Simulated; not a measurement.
The cell is built on a prototype and need not be the phase stable at ambient conditions.

By PBEsol, the system below comes out a metal.

A figure of merit of an interconnect metal is its ballistic conductance per area.

```
CrB2
1.0
    3.55620    -0.25815     0.00000
    1.55232     3.20990     0.00000
    1.00194    -1.73403     2.00268
Cr B
1 2
Direct
  0.00000   0.00000   0.00000
  0.64284   0.64284   0.00000
  0.35716   0.35716   0.00000
```

Space group of this cell: I4/mmm. The cell was relaxed by PBE-D3(BJ).

Signs of the converged moments (0: under 0.4 μB), in the order of the atoms: 0 0 0.

The current flows along the normal of the first two printed cell vectors. No spin-orbit coupling; the value is a mean over 0.1 eV about the Fermi level. The run is spin-polarised; it started with a moment on Cr and converged to a non-magnetic state, which was not compared with antiferromagnetic orders.

### Question
Estimate the ballistic conductance per area that PBEsol returns for this system.

### Answer
1.1 × 10¹⁵ S/m² for both spins.
